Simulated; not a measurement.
## Bare CoAl wire along [100], square section, 5 atoms a period

Level of theory: PBE (plane waves to 420 eV, PAW). Mesh 1×1×22. No spin polarisation, so a magnetic state wasn't tested. It repeats along c; a and b span vacuum. An idealised model, cut from the bulk lattice. Only distortions within the start's symmetry and period were free. Buckling under compression is shut out by symmetry and the short period.

| Item | Result |
|---|---|
| period along the axis (5 atoms) | 2.539 Å |
| largest distance between nuclei across the axis | 4.19 Å |
| PBE gap | none (under 0.01 eV) |
| crossings of the Fermi level between Γ and the zone edge (49 points) | 5, each for both spins (ideal conductance 5 × 2e²/h) |
| work function (PBE) | 4.18 eV |
| axial stiffness dF/dε | 116 nN |

```
CELL_PARAMETERS angstrom
     14.00000     0.00000     0.00000
      0.00000    14.00000     0.00000
      0.00000     0.00000     2.53941
ATOMIC_POSITIONS crystal
  Al 0.39408 0.39408 0.50000
  Al 0.39408 0.60592 0.50000
  Co 0.50000 0.50000 0.00000
  Al 0.60592 0.39408 0.50000
  Al 0.60592 0.60592 0.50000
```
